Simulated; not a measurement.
# Sr: transverse stress against strain

Sr (fcc, Fm-3m, 51.935 Å³/atom at rest, cube axes along x, y and z) under a strain ε along a cube axis (axis z), the other axes held. PBEsol in a plane-wave DFT program (PAW, default set), 420 eV, 14×14×14 Γ-centred mesh, Fermi-Dirac smearing 0.05 eV; ions are relaxed within the symmetry of each cell. Stress is positive for a compressed cell.

Here s stands for strain and y for stress xx.

```csv
strain (%),stress xx (GPa)
-3.00,?
-1.50,0.17
-1.00,0.11
-0.50,0.05
0.00,0.00
0.50,-0.05
1.00,-0.10
1.50,-0.15
```

Task: Using a straight line, estimate the missing y at s = -3.00 from the other rows, showing the fit.

Result: Means: s 0, y 0.004. About the means, the sum of products is -0.74000 and the sum of squares of s is 7.0000; the slope is their ratio. Least squares gives y = 0.004 - 0.1057·s. Residuals (row less fit): 0.007, 0.000, -0.007, -0.004, -0.001, 0.002, 0.005; standard error 0.005 (degrees of freedom: 5). The slope gives the elastic constant C12 = 10.6 ± 0.2 GPa. At the withheld row, y = 0.004 - 0.1057 × (-3.0) = 0.321 GPa. The calculation gives 0.35 GPa, 0.029 GPa above the prediction (5.8 % of the range of y with the withheld row included). The row lies outside the fitted rows, so this is an extrapolation. The residuals are about as small as the rounding of the rows, but their signs, positive at both ends and negative in the middle, hint at a curve.

One order more, fitted to all 13 runs of the series, follows each within 0.01, so the miss is the next term of a smooth law. In a metal these values are sensitive to mesh and smearing; energies are taken to zero smearing, stresses follow the free energy. Rows are the converged runs of the series near zero and its far end; series whose fitted rows scatter by over a few per cent of the range, as at a crossing or softening among them, aren't shown in this form. Most that stay on the fit to the last digits aren't either.
